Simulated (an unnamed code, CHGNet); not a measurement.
CsCl-type PdIn: properties by level of theory

```
level (code)                   lattice constant a (Å)  enthalpy of formation (eV/atom)
-----------------------------  ----------------------  -------------------------------
CHGNet-r²SCAN                                   3.271                           -0.543
PBE (unnamed code)                                    3.306                           -0.486
rVV10 (unnamed code)                                  3.331                           -0.449
r²SCAN (unnamed code)                                 3.267                           -0.571
B3LYP (VWN-RPA form) (unnamed code)                   3.333                           -0.594
PBE0 (unnamed code)                                   3.268                           -0.757
```

The unnamed code's density-functional and Hartree–Fock values are scalar-relativistic unless marked +SOC, with PAW data made under PBE.

The crystal itself was run without spin with PBE, rVV10, r²SCAN, B3LYP (VWN-RPA form), PBE0; a magnetic state was not tried in these runs.

Static lattice: no zero-point or thermal effects.

The unnamed code is a quantum-chemistry and plane-wave program.
